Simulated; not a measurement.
Base system: PbSe in the rock salt structure (space group Fm-3m, No. 225; a = 6.041 Å). Axes: x, y, z lie along the cube axes.

Calculations: LDA, no spin-orbit coupling.

Base values:

The pressure comes out as 0.0 GPa and the shortest interatomic distance is 3.020 Å. The band gap is zero.

Perturbation: biaxial strain +2.50 %, plane normal [111], relaxed out of plane (Cartesian); in-plane vectors clamped, the third vector and the atoms free.

Problem. Predict the new pressure, energy relative to the base, shortest interatomic distance and band gap.

Solution. The pressure (mean of the normal stresses, compression positive) goes from zero to -1.2 GPa; the energy increases by 7.8 meV/atom; the shortest interatomic distance grows by 0.023 Å, from 3.020 Å to 3.043 Å; the band gap is still zero.

A case with no gap was solved on a k-mesh chosen for an insulator, which is coarse for it. Spin-orbit coupling, missing from the scalar runs, can matter with Pb. No phonon test of stability was made. The final runs are not spin-polarised. Gaps under 0.05 eV, about the width of the smearing, are given as zero. The zero or small gap of PbSe can change with the level of theory.
